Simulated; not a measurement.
Si on the 1x1 (111) surface of fcc Cu, one in a 2x2 cell, energies for each (22.8 Å²). Energies are against bulk silicon, per atom (not a free Si atom), without zero-point or thermal terms; each row is named by its start. No converged result for: 1 more start.

Level of theory: PBE (plane waves to 420 eV, PAW).

Set-up: 17 atoms, 6.2 Å thick at the start under the adsorbate (thin: gaps and levels are the slab's own); mesh 6x6x1; 0.1 eV smearing; dipole correction on; 8 atoms held, the rest relaxed; each run with such symmetry as its start has; spin-polarised, no spin-orbit, no U, no dispersion correction.

A negative adsorption energy means that the adsorbate is more stable on the surface than in its reference. Heights count from the host atoms within 0.3 Å of the top one.

| starting site | E_ads (eV) | height (Å) | nearest host atom (Å) | bonded to | Δ work function (eV) | lateral drift (Å) | moment (μB) |
|---|---|---|---|---|---|---|---|
| top Cu | 1.37 | 1.70 | Cu 2.15 | Cu | 0.07 | 0.0 | 0.0 |
| hollow Cu-Cu-Cu over Cu at depth 2.1 Å | 0.76 | 1.68 | Cu 2.30 | 3 Cu | 0.08 | 0.0 | 0.0 |
| hollow Cu-Cu-Cu over Cu at depth 4.1 Å | 0.70 | 1.68 | Cu 2.30 | 3 Cu | 0.08 | 0.0 | 0.0 |
